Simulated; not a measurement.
The (21-33) surface of hcp Ru in its 1x1 cell, outermost plane spacing 0.13 Å in the ideal cut

These are PBE (plane waves to 420 eV, PAW) values and carry that method's errors.

Model: 28-atom slab, 10.0 Å thick at the start (thin: gaps and levels are the slab's own), 8x6x1 mesh, Fermi-Dirac 0.1 eV, dipole correction, all atoms relaxed; start symmetry kept, larger cells not searched; no spin, no spin-orbit, no U.

The surface energy (mean of both faces) is 3.16 J/m² and the surface energy before relaxation is 3.29 J/m². The work function of the top face comes out as 4.68 eV, the energy released by relaxation is 0.63 eV and the cost is very roughly 22 core-minutes.
